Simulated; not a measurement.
The parent structure is BeS in the zinc blende structure (space group F-43m, No. 216; a = 4.876 Å). Axes: x, y, z lie along the cube axes.

Levels (PAW, earlier PAW set): PBE (420 eV, no SOC); HSE06 (420 eV, no SOC).

Its gap is 3.15 eV with PBE and 4.10 eV with HSE06.

Perturbation: tensile biaxial strain of 1.23 % in the plane normal to [110], as in epitaxy on a mismatched substrate; the out-of-plane cell vector and the atoms relax.

With PBE the gap becomes 3.09 eV.

**Question.** If the HSE06 correction stayed the same, what would the HSE06 gap be, and what does the HSE06 run give?

**Answer.** A rigid correction of +0.95 eV gives 4.04 eV. The HSE06 run gives 4.04 eV, so the two effects roughly add.

A biaxial case was relaxed in a doubled cell and then solved in the primitive one. Single points use the geometry relaxed with PBE. HSE06 was sampled on its mesh, a few special points and the semilocal edge points, so its gap is an upper bound. Stability against distortions was not tested.
